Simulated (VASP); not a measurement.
**KCl: band gap against strain**

KCl (rock salt, Fm-3m, 32.522 Å³/atom and stress up to 0.02 GPa in the relaxed cell, cube axes along x, y and z) under an engineering shear γ in the xy plane. PBE in VASP (plane waves, PAW), 480 eV, 8×8×8 Γ-centred mesh, Gaussian smearing 0.05 eV; ions are relaxed, or left where forces stay under 0.02 eV/Å, within the symmetry of each cell. Gaps are the smallest on the run's k-mesh, which can miss an edge that lies off it, without spin-orbit coupling; in all rows the valence edge lies at Γ and the conduction edge at Γ.

Here s stands for strain and Eg for gap.

| strain (%) | gap (eV) |
|---|---|
| 0.00 | 5.041 |
| 0.50 | 5.036 |
| 1.00 | 5.031 |
| 1.50 | 5.026 |
| 3.00 | ? |

Taking a straight line for Eg over the 4 complete rows: Means: s 0.75000, Eg 5.0335. About the means, the sum of products is -0.012500 and the sum of squares of s is 1.2500; the slope is their ratio. Least squares gives Eg = 5.0410 - 0.01000·s. Residuals (row less fit): 0.0000, 0.0000, 0.0000, 0.0000; standard error 0.0000 (degrees of freedom: 2). Over these rows the gap moves by about -1.0 eV per unit strain. Shears of either sign are equivalent in the cubic crystal, so the gap falls for negative γ too, and the line holds for positive γ only.

### Question
Predict the withheld Eg at s = 3.00 from the fit, and compare with the calculation.

### Answer
Eg = 5.0410 - 0.01000 × 3.0 = 5.0110 eV. The calculation gives 5.010 eV, 0.0010 eV below the prediction (3.2 % of the range of Eg over all five rows, the withheld one included). The row lies outside the fitted rows, so this is an extrapolation. The scatter of the fitted rows lies at the last printed digit.

Rows are the converged runs of the series near zero and its far end, less any whose ions stayed unrelaxed beside relaxed ones; series whose fitted rows scatter by over a few per cent of the range, as at a crossing or softening among them, aren't shown in this form. Most that stay on the fit to the last digits aren't either.
